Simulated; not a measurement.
A 63-atom cell of B on the Mg site + O vacancy in rock-salt MgO, charge 0, off equilibrium (a step of a relaxation). All values below come from PBE, PAW (plane waves to 420 eV). 2×2×2 shifted k-points, spin-polarised from a moment of 1 μB. The relaxation began from host sites, with small random moves.

```
63
Lattice="8.507 0.000 0.000 0.000 8.507 0.000 0.000 0.000 8.507" Properties=species:S:1:pos:R:3 pbc="T T T"
B      0.453    -0.449     0.510
Mg    -0.005     2.188     2.028
Mg     2.171    -0.008     2.198
Mg     2.029     2.142    -0.011
O     -0.012     2.334    -0.021
O      1.929    -0.087     0.047
O      2.103     2.114     2.111
Mg    -0.020     0.022     4.280
Mg    -0.017     2.084     6.439
Mg     2.041     0.005     6.359
Mg     2.107     2.132     4.248
O     -0.014     0.018     6.224
O     -0.008     2.128     4.184
O      2.118     0.003     4.239
O      2.098     2.122     6.382
Mg    -0.011     4.303    -0.022
Mg     0.007     6.328     2.201
Mg     2.139     4.247     2.129
Mg     2.203     6.304    -0.013
O     -0.001     4.291     2.122
O      0.093     6.575     0.051
O      2.128     4.272    -0.005
O      2.175     6.330     2.147
Mg    -0.010     4.249     4.264
Mg    -0.003     6.471     6.363
Mg     2.111     4.255     6.371
Mg     2.138     6.371     4.259
O     -0.005     4.325     6.373
O     -0.001     6.390     4.237
O      2.125     4.246     4.255
O      2.121     6.390     6.384
Mg     4.202     0.012    -0.021
Mg     4.247     2.130     2.103
Mg     6.323     0.007     2.025
Mg     6.444     2.063    -0.020
O      4.213     0.001     2.120
O      4.179     2.124    -0.006
O      6.171     0.014    -0.022
O      6.399     2.108     2.092
Mg     4.259     0.011     4.261
Mg     4.239     2.123     6.383
Mg     6.425     0.020     6.439
Mg     6.386     2.122     4.235
O      4.185     0.007     6.372
O      4.248     2.127     4.239
O      6.381     0.009     4.184
O      6.373     2.136     6.369
Mg     4.268     4.240    -0.015
Mg     4.261     6.370     2.129
Mg     6.378     4.261     2.103
Mg     6.370     6.481    -0.008
O      4.269     4.240     2.121
O      4.235     6.381    -0.004
O      6.384     4.328    -0.006
O      6.397     6.406     2.111
Mg     4.263     4.246     4.257
Mg     4.256     6.399     6.372
Mg     6.386     4.270     6.383
Mg     6.377     6.402     4.250
O      4.251     4.258     6.374
O      4.263     6.384     4.254
O      6.381     4.261     4.240
O      6.388     6.412     6.383
```

Task: Which atoms (counted from 1) feel the largest forces, and how much energy is released by the end of this relaxation?

Result: 
| atom | Fx | Fy | Fz | size (eV/Å) |
|---|---|---|---|---|
| O6 | -0.55 | -0.41 | 0.30 | 0.74 |
| O21 | 0.37 | 0.56 | 0.27 | 0.73 |
| B1 | -0.01 | -0.02 | -0.41 | 0.41 |
| Mg8 | 0.02 | -0.03 | -0.25 | 0.25 |
| Mg17 | 0.14 | 0.19 | -0.08 | 0.25 |
| O12 | -0.02 | -0.01 | 0.22 | 0.22 |
Relaxation lowers the energy by 0.11 eV.
